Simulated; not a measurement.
A periodic model of amorphous Sn18O36:

```yaml
crystal:
  lattice:
    - [9.10238, 0.00000, 0.00000]
    - [0.00000, 9.10238, 0.00000]
    - [0.00000, 0.00000, 9.10238]
  atoms:
    - { symbol: Sn, position: [0.62069, 0.32370, 0.46543] }
    - { symbol: Sn, position: [0.82403, 0.46660, 0.13764] }
    - { symbol: Sn, position: [0.16080, 0.84592, 0.65812] }
    - { symbol: Sn, position: [0.92996, 0.93178, 0.38430] }
    - { symbol: Sn, position: [0.66567, 0.66563, 0.89098] }
    - { symbol: Sn, position: [0.16992, 0.19902, 0.93066] }
    - { symbol: Sn, position: [0.57210, 0.82659, 0.23373] }
    - { symbol: Sn, position: [0.48355, 0.68753, 0.56678] }
    - { symbol: Sn, position: [0.25561, 0.39127, 0.60966] }
    - { symbol: Sn, position: [0.32090, 0.13091, 0.33469] }
    - { symbol: Sn, position: [0.98618, 0.76241, 0.02744] }
    - { symbol: Sn, position: [0.86074, 0.15086, 0.67278] }
    - { symbol: Sn, position: [0.47158, 0.33477, 0.05709] }
    - { symbol: Sn, position: [0.77723, 0.06424, 0.00792] }
    - { symbol: Sn, position: [0.45840, 0.99829, 0.81894] }
    - { symbol: Sn, position: [0.20834, 0.63339, 0.27927] }
    - { symbol: Sn, position: [0.98905, 0.29581, 0.37799] }
    - { symbol: Sn, position: [0.29916, 0.61930, 0.91711] }
    - { symbol: O, position: [0.69425, 0.29108, 0.05370] }
    - { symbol: O, position: [0.28036, 0.20018, 0.12167] }
    - { symbol: O, position: [0.31237, 0.49956, 0.11128] }
    - { symbol: O, position: [0.66946, 0.69788, 0.67348] }
    - { symbol: O, position: [0.39761, 0.93428, 0.31414] }
    - { symbol: O, position: [0.72699, 0.83854, 0.38786] }
    - { symbol: O, position: [0.19837, 0.40060, 0.83117] }
    - { symbol: O, position: [0.71635, 0.31488, 0.65777] }
    - { symbol: O, position: [0.81051, 0.84609, 0.92462] }
    - { symbol: O, position: [0.47328, 0.46245, 0.55283] }
    - { symbol: O, position: [0.10331, 0.09846, 0.36575] }
    - { symbol: O, position: [0.86057, 0.55825, 0.93876] }
    - { symbol: O, position: [0.38985, 0.89346, 0.62327] }
    - { symbol: O, position: [0.81901, 0.13771, 0.43670] }
    - { symbol: O, position: [0.10142, 0.71974, 0.83662] }
    - { symbol: O, position: [0.50026, 0.50198, 0.89466] }
    - { symbol: O, position: [0.98087, 0.62794, 0.20829] }
    - { symbol: O, position: [0.10939, 0.78418, 0.43837] }
    - { symbol: O, position: [0.41101, 0.20702, 0.87643] }
    - { symbol: O, position: [0.20854, 0.76462, 0.09433] }
    - { symbol: O, position: [0.79019, 0.43083, 0.36061] }
    - { symbol: O, position: [0.98358, 0.31195, 0.15748] }
    - { symbol: O, position: [0.46241, 0.78934, 0.90581] }
    - { symbol: O, position: [0.96428, 0.95266, 0.61646] }
    - { symbol: O, position: [0.65311, 0.64465, 0.12431] }
    - { symbol: O, position: [0.03272, 0.29420, 0.60004] }
    - { symbol: O, position: [0.17401, 0.44524, 0.40142] }
    - { symbol: O, position: [0.95040, 0.15396, 0.88567] }
    - { symbol: O, position: [0.93091, 0.95671, 0.15465] }
    - { symbol: O, position: [0.28450, 0.62690, 0.66441] }
    - { symbol: O, position: [0.22076, 0.00330, 0.82735] }
    - { symbol: O, position: [0.49995, 0.27059, 0.28610] }
    - { symbol: O, position: [0.67720, 0.05690, 0.79592] }
    - { symbol: O, position: [0.43300, 0.66833, 0.34872] }
    - { symbol: O, position: [0.58426, 0.99743, 0.08889] }
    - { symbol: O, position: [0.35424, 0.19930, 0.54565] }
```

Computed with PBE, scalar-relativistic without spin-orbit coupling (plane waves to 420 eV, PAW). Neutral PBE cell, which sets geometry, pressure and energy: sampling: a 2×2×2 Γ-centred mesh; Fermi-Dirac width 0.02 eV; no spin polarisation.

A CHGNet melt-quench gave the starting glass, which DFT then relaxed. O atoms were pushed apart under 1.9 Å during the dynamics, to hinder bonds among them. It is the lowest in DFT energy of 2 quenches. It is a model cell: composition and starting density were chosen by hand, and all elements were melted together. No dispersion term was used. Its density started from a set value of 5.97 and ended at 5.97 g/cm³. Cooling (nominally 340 K/ps over its main leg) ran many orders faster than in experiment, which tends to leave more defects and strain. One small periodic cell is one sample of the glass; other quenches scatter about these values. The volume was held where the preparation left it.

Question: Give the pressure, the energy against reference phases and the spacing of the highest filled and lowest empty levels.

Answer: 
| Quantity | Value |
|---|---|
| Pressure on a 2×2×2 Γ-centred mesh | -12.6 kbar |
| Largest force and stress component on that mesh (the relaxation ran on the zone centre alone) | 0.24 eV/Å and 3.6 GPa |
| Energy relative to rutile SnO2 (lowest mix at this level among the phases computed, not always the ambient ones) | 0.248 eV/atom |
| Level gap on a 2×2×2 Γ-centred mesh (PBE) | 0.36 eV |
| Level gap at the zone centre (PBE) | 0.34 eV |
| Distance between the nearest levels spread over more than a fifth of the atoms or a third of the atoms of their main element (six at least) (PBE, zone centre) | 0.56 eV |

Question: At PBE and the zone centre, how localised are the states just below and above the Fermi level (participation number: the atoms over which a state spreads)?

Answer: The highest filled state is spread over 4.3 atoms' worth, largest on O26, with weights by element (charge in smoothed Voronoi cells) O 0.97, Sn 0.03. The lowest empty state is spread over 42.5 atoms' worth, largest on O23, with weights by element (charge in smoothed Voronoi cells) O 0.65, Sn 0.35.

At PBE the levels at the filled edge of the gap are localised (band-tail or defect states).

Neighbours within Sn-Sn 3.06 Å, Sn-O 2.54 Å, O-O 1.58 Å count as bonded. Two cations that share two anions don't count as bonded, nor two that share one unless they lie closer than Sn-Sn 2.97 Å.
